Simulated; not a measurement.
Response to strain in BaTe

Base system: BaTe in the rock salt structure (space group Fm-3m, No. 225; a = 6.941 Å).

Strains are applied to the cell and any free atomic positions relax.

Computed with Kohn–Sham DFT with the PBEsol functional, run with PAW and 420 eV plane waves, no SOC.

Notes on the quantities. energy relative to the base: free energy F.

| isotropic strain (%) | energy relative to the base (meV/atom) |
|---|---|
| -2.5 | 25.7 |
| -2 | 16.2 |
| -1.5 | 8.9 |
| -1 | 3.9 |
| 0 | 0.0 |
| 1.5 | 8.1 |
| 2 | 14.1 |
| 2.5 | ? |
| 3 | 30.6 |

Task: Fit ΔE = Aε² + Bε³ (ε in %) to the rows shown and predict the withheld row.

Result: Least squares on the printed values gives A = 3.79 and B = -0.13 meV/atom (largest residual 0.1 meV/atom); this predicts 21.7 meV/atom, and the run gives 21.6 meV/atom, in agreement.

No phonon test of stability was made.
